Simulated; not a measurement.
Defect migration in Ta3N5 (Cmcm): interstitial H, charge state +1. Calculation: PBE, PAW (plane waves to 420 eV).

96-site cell at the relaxed PBE lattice, the Γ point alone, smearing 0.01 eV, spin-restricted, no finite-size correction. No zero-point or tunnelling terms. Spin-orbit coupling is left out. The charge state is imposed; whether it is stable for some Fermi level was not computed. Sites that were not tried may lie lower.

One image of a converged migration path:

```yaml
crystal:
  lattice:
    - [11.70456, 0.00000, 0.00000]
    - [0.00000, 10.30543, 0.00000]
    - [0.00000, 0.00000, 10.33935]
  atoms:
    - { symbol: Ta, position: [0.16566, 0.30520, 0.24906] }
    - { symbol: Ta, position: [0.49933, 0.30270, 0.24921] }
    - { symbol: Ta, position: [0.83218, 0.30596, 0.24566] }
    - { symbol: Ta, position: [0.99985, 0.19959, 0.74902] }
    - { symbol: Ta, position: [0.33290, 0.19649, 0.74981] }
    - { symbol: Ta, position: [0.66486, 0.19466, 0.75279] }
    - { symbol: Ta, position: [0.00212, 0.13091, 0.43463] }
    - { symbol: Ta, position: [0.33246, 0.13321, 0.43800] }
    - { symbol: Ta, position: [0.66431, 0.12966, 0.43670] }
    - { symbol: Ta, position: [0.16629, 0.36803, 0.55976] }
    - { symbol: Ta, position: [0.49682, 0.36691, 0.55907] }
    - { symbol: Ta, position: [0.82472, 0.35473, 0.54969] }
    - { symbol: Ta, position: [0.16601, 0.36678, 0.93752] }
    - { symbol: Ta, position: [0.49862, 0.36532, 0.93783] }
    - { symbol: Ta, position: [0.83153, 0.36301, 0.93596] }
    - { symbol: Ta, position: [0.99986, 0.13375, 0.05907] }
    - { symbol: Ta, position: [0.33251, 0.13408, 0.06043] }
    - { symbol: Ta, position: [0.66584, 0.13248, 0.06162] }
    - { symbol: N, position: [0.16560, 0.45501, 0.38068] }
    - { symbol: N, position: [0.49970, 0.45303, 0.38097] }
    - { symbol: N, position: [0.81557, 0.45443, 0.38126] }
    - { symbol: N, position: [0.99824, 0.05110, 0.61479] }
    - { symbol: N, position: [0.33433, 0.04774, 0.61751] }
    - { symbol: N, position: [0.66659, 0.04692, 0.61621] }
    - { symbol: N, position: [0.00139, 0.04782, 0.88095] }
    - { symbol: N, position: [0.33388, 0.04707, 0.88152] }
    - { symbol: N, position: [0.66643, 0.04492, 0.88145] }
    - { symbol: N, position: [0.16768, 0.45336, 0.11707] }
    - { symbol: N, position: [0.50046, 0.45200, 0.11802] }
    - { symbol: N, position: [0.83994, 0.45288, 0.11662] }
    - { symbol: N, position: [0.99968, 0.32308, 0.58283] }
    - { symbol: N, position: [0.33300, 0.31002, 0.57544] }
    - { symbol: N, position: [0.66314, 0.31197, 0.57720] }
    - { symbol: N, position: [0.16569, 0.19319, 0.42738] }
    - { symbol: N, position: [0.49985, 0.18937, 0.42601] }
    - { symbol: N, position: [0.83388, 0.19518, 0.43034] }
    - { symbol: N, position: [0.16578, 0.19010, 0.07569] }
    - { symbol: N, position: [0.49953, 0.18873, 0.07575] }
    - { symbol: N, position: [0.83264, 0.19017, 0.07434] }
    - { symbol: N, position: [0.99942, 0.30994, 0.92521] }
    - { symbol: N, position: [0.33254, 0.30919, 0.92719] }
    - { symbol: N, position: [0.66543, 0.30675, 0.92801] }
    - { symbol: N, position: [0.16693, 0.25869, 0.75080] }
    - { symbol: N, position: [0.49925, 0.25875, 0.75230] }
    - { symbol: N, position: [0.83084, 0.25791, 0.75120] }
    - { symbol: N, position: [0.99846, 0.24327, 0.25059] }
    - { symbol: N, position: [0.33267, 0.24163, 0.25100] }
    - { symbol: N, position: [0.66691, 0.23792, 0.25028] }
    - { symbol: Ta, position: [0.00265, 0.80195, 0.24662] }
    - { symbol: Ta, position: [0.33501, 0.80345, 0.24822] }
    - { symbol: Ta, position: [0.66760, 0.80088, 0.24870] }
    - { symbol: Ta, position: [0.16944, 0.69834, 0.74871] }
    - { symbol: Ta, position: [0.50154, 0.69605, 0.74922] }
    - { symbol: Ta, position: [0.83733, 0.69516, 0.75113] }
    - { symbol: Ta, position: [0.16855, 0.63569, 0.43818] }
    - { symbol: Ta, position: [0.50065, 0.63399, 0.43859] }
    - { symbol: Ta, position: [0.83554, 0.63708, 0.43417] }
    - { symbol: Ta, position: [0.00131, 0.86707, 0.56177] }
    - { symbol: Ta, position: [0.33478, 0.86736, 0.56041] }
    - { symbol: Ta, position: [0.66764, 0.86470, 0.56231] }
    - { symbol: Ta, position: [0.00255, 0.86730, 0.93779] }
    - { symbol: Ta, position: [0.33540, 0.86680, 0.93880] }
    - { symbol: Ta, position: [0.66826, 0.86444, 0.93934] }
    - { symbol: Ta, position: [0.16894, 0.63378, 0.05909] }
    - { symbol: Ta, position: [0.50168, 0.63191, 0.05977] }
    - { symbol: Ta, position: [0.83539, 0.63271, 0.05759] }
    - { symbol: N, position: [0.00222, 0.95405, 0.37873] }
    - { symbol: N, position: [0.33300, 0.95338, 0.38070] }
    - { symbol: N, position: [0.66974, 0.95135, 0.38002] }
    - { symbol: N, position: [0.17121, 0.54985, 0.61699] }
    - { symbol: N, position: [0.49900, 0.54730, 0.61761] }
    - { symbol: N, position: [0.87302, 0.54244, 0.61516] }
    - { symbol: N, position: [0.16593, 0.54758, 0.87987] }
    - { symbol: N, position: [0.50116, 0.54618, 0.88088] }
    - { symbol: N, position: [0.82694, 0.54456, 0.87822] }
    - { symbol: N, position: [0.99835, 0.95302, 0.11745] }
    - { symbol: N, position: [0.33445, 0.95285, 0.11765] }
    - { symbol: N, position: [0.66953, 0.95049, 0.11759] }
    - { symbol: N, position: [0.16782, 0.81245, 0.57311] }
    - { symbol: N, position: [0.50176, 0.80981, 0.57379] }
    - { symbol: N, position: [0.83479, 0.80332, 0.57221] }
    - { symbol: N, position: [0.00314, 0.69489, 0.42342] }
    - { symbol: N, position: [0.33511, 0.69165, 0.42413] }
    - { symbol: N, position: [0.66857, 0.69019, 0.42665] }
    - { symbol: N, position: [0.00143, 0.69057, 0.07204] }
    - { symbol: N, position: [0.33553, 0.68986, 0.07319] }
    - { symbol: N, position: [0.66878, 0.68871, 0.07330] }
    - { symbol: N, position: [0.16863, 0.81030, 0.92494] }
    - { symbol: N, position: [0.50228, 0.80918, 0.92383] }
    - { symbol: N, position: [0.83576, 0.80713, 0.92208] }
    - { symbol: N, position: [0.00230, 0.76411, 0.74809] }
    - { symbol: N, position: [0.33502, 0.76009, 0.74877] }
    - { symbol: N, position: [0.66986, 0.75506, 0.74744] }
    - { symbol: N, position: [0.16864, 0.74176, 0.24717] }
    - { symbol: N, position: [0.50224, 0.74069, 0.24927] }
    - { symbol: N, position: [0.83566, 0.73458, 0.24993] }
    - { symbol: H, position: [0.94989, 0.48361, 0.62236] }
```
Cell charge +1.

Q: Which atoms (counted from 1) feel the largest forces?

A: 
```
atom  element     Fx     Fy  Fz (eV/Å)
----  -------  -----  -----  ---------
97          H  -0.54   1.36       0.31
31          N   0.04  -0.69      -0.31
12         Ta   0.19  -0.20      -0.02
```
